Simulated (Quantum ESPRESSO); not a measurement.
# How a calculation on a (111) slab of MgF2 (cut from a parent of space group no. 136; 18 atoms in the cell) responds to its settings

```xyz
18
Lattice="5.6159 0.0000 0.0000 -1.7054 5.3507 0.0000 0.0000 0.0000 21.8044" Properties=species:S:1:pos:R:3 pbc="T T T"
Mg     3.3398     1.6635     8.2357
Mg     0.5318     3.7157     9.3495
Mg     5.0452     0.4171    10.4632
Mg     2.2372     2.4693    11.5769
Mg    -0.5707     4.5215    12.6906
Mg     3.9426     1.2229    13.8044
F      1.7164     2.8499     8.0000
F      4.9632     0.4770     8.4715
F      2.1552     0.0426     8.2357
F      4.5244     3.2843     8.2357
F      3.4218     1.6035    10.2274
F     -0.6527     4.5814    10.6989
F      2.1552     4.1470    10.4632
F      0.6138     2.0380    10.4632
F      5.1272     0.3572    12.4549
F      1.0526     3.3350    12.9264
F      3.8606     2.9006    12.6906
F      2.3192     0.7916    12.6906
```

Base run A: Quantum ESPRESSO with PBE, PseudoDojo stringent norm-conserving (PBE) pseudopotentials, self-consistent single point.

Its settings: ecutwfc = 85 Ry; occupations = smearing; smearing = gauss; degauss = 0.0147 Ry; mixing_mode = local-TF; potentials = {Mg: Mg.upf, F: F.upf}; K_POINTS = automatic 3 3 1 0 0 0; conv_thr = 1e-09 Ry; mixing_beta = 0.3.

The starting cell comes from a database of computed structures (which also holds hypothetical and non-ambient phases and stackings), without a prior relaxation at this level. The slab is cut from that crystal, and its faces are unrelaxed. Its lattice was rescaled in the plane by a random factor within 2.5 % of one. Spin polarisation is off, though cut faces can carry moments; the slab shows no gap. The two faces of this cut differ, and no dipole correction was used. In the base run, forces exceed 1 eV/Å. Without a gap this mesh is coarse (it stands for a supercell whose shortest in-plane vector is 17 Å).

A dash stands where there is no value to compare (another energy zero or no entropy term, no result, no spin, no clean gap, or a mesh too coarse for one). Total energies depend on the potentials, the functional and any Hubbard or dispersion term, so they are compared only between runs that share all of them.

Run A gave: largest force (eV/Å) 2.321.

Runs:
- B: vdw_corr: default → grimme-d2 [PBE-D2]
- C: vdw_corr: default → grimme-d3; dftd3_version: default → 3; dftd3_threebody: default → false [PBE-D3(0)]
- D: input_dft: default → revpbe; vdw_corr: default → grimme-d3; dftd3_version: default → 3; dftd3_threebody: default → false [revPBE-D3(0)]
- E: vdw_corr: default → grimme-d3; dftd3_version: default → 4; dftd3_threebody: default → false [PBE-D3(BJ)]
- F: vdw_corr: default → grimme-d3; dftd3_version: default → 4; dftd3_threebody: default → true [PBE-D3(BJ) with three-body term]

Problem. What does run B change against A?

Solution. The largest force goes from 2.321 to 2.425 eV/Å.

Problem. What does run F change against A?

Solution. The largest force goes from 2.321 to 2.378 eV/Å.

```csv
run,largest force (eV/Å),dispersion energy (eV/atom)
A,2.321,–
B,2.425,-0.102
C,2.350,-0.082
D,2.357,-0.159
E,2.379,-0.097
F,2.378,-0.095
```
